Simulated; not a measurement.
Base system: CdSe in the wurtzite structure (space group P6_3mc, No. 186; a = 4.3400 Å, c = 7.0780 Å).

Calculations: r2SCAN (PAW, scalar-relativistic without spin-orbit coupling).

Before the change:

```
Item                    Value
-------------------  --------
Smallest direct gap   1.11 eV
Volume per atom      28.86 Å³
c/a ratio               1.631
```

Modification: Si takes the place of Cd on all its sites; the structure is relaxed again.

Q: What does the calculation give for the smallest direct gap, volume per atom and c/a ratio after the change?

A: The smallest direct gap increases by 0.01 eV to 1.12 eV; the volume per atom falls by 2.358 Å³ to 26.51 Å³; the c/a ratio decreases by 0.436 to 1.195.

Stability against distortions was not tested. As relaxed here, SiSe is a hypothetical phase, not in the database extracts checked. SiSe changed shape or symmetry markedly on relaxing and may have left the parent's structure type. The fundamental gap of SiSe is indirect and only 0.20 eV, far below its smallest direct gap, whereas that of CdSe is direct; so small a gap can change with the level of theory.
